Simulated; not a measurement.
Point defects in ZrB2

The reference is a 12-atom supercell of ZrB2 (space group P6/mmm, No. 191) at its relaxed geometry.

```
ZrB2
1.0
    6.33540     0.00000     0.00000
   -3.16770     5.48662     0.00000
    3.16770     5.48662     3.55026
Zr B
4 8
Cartesian
  0.00000   0.00000   0.00000
 -1.58385   2.74331   0.00000
  3.16770   0.00000   0.00000
  1.58385   2.74331   0.00000
  3.16770   7.31549   1.77513
  4.75155   4.57218   1.77513
  0.00000   7.31549   1.77513
  1.58385   4.57218   1.77513
  4.75155   6.40105   1.77513
  6.33540   3.65775   1.77513
  1.58385   6.40105   1.77513
  3.16770   3.65775   1.77513
```

One neutral defect a cell, atoms relaxed at fixed cell.

The values are results of r2SCAN (PAW, without spin-orbit coupling), not measurements.

```csv
variant,pressure,largest displacement of a host atom from its site in the perfect cell
perfect supercell,0.0 GPa,–
Hg on a B site (arrangement B),40.2 GPa,0.22 Å
Al on a Zr site (arrangement B),-8.9 GPa,0.02 Å
"Hg on a B site, symmetric start (arrangement A)",40.3 GPa,0.22 Å
Al on a Zr site (arrangement A),-8.9 GPa,0.02 Å
Sr on a Zr site,19.0 GPa,0.07 Å
```

In so small a cell the defect repeats every few ångströms: this is an ordered compound, not a dilute defect. Defects with a symmetric start kept the site's symmetry and may sit on a saddle; the others started slightly shaken. All final runs are without spin polarisation.
